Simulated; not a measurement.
# Worked sum: formation energy of RuO2 (rutile, P4₂/mnm) from the elements

Subject: the formation energy of RuO2 (rutile, P4₂/mnm) from the elements. Reaction: Ru (hcp) + O2 (gas) → RuO2 (rutile). Negative: the products are lower in energy. The value is per atom of the solid.

RuO2 (rutile, P4₂/mnm), 6 atoms in the cell; metallic (partly filled levels) with PBE; spin state with PBE: run without spin. Conventional cell: a = b = 4.5245 Å, c = 3.1195 Å, α = β = γ = 90.00°.

The program with PAW potentials; structures come from PBE relaxations, nuclei static, no net charge. The program runs with its PAW set soft_1. Other levels take these structures. The lattices are those relaxed with PBE, so at other levels the solids can be strained. Space groups of crystals are read within 0.01 Å. No Hubbard U is applied.

Total energies of the cells in eV, at zero smearing width. They compare only within one column; the weights balance every element.

| cell | atoms | weight | PBE+D3(BJ) |
|---|---|---|---|
| RuO2 (rutile) | 6 | +1 | -14024.78459 |
| Ru (hcp) | 2 | −1 | -11758.69724 |
| O2 (gas) | 2 | −2 | -1129.95795 |

PBE+D3(BJ): (-14024.78459) − (-11758.69724) − 2 × (-1129.95795) = -6.171 eV; dividing by 6 atoms gives -1.03 eV/atom.

What follows from the PBE+D3(BJ) value: A formula unit of RuO2 has 3 atoms, so it forms with -1.0286 × 3 = -3.086 eV, or -297.8 kJ/mol at 96.485 kJ/mol per eV.
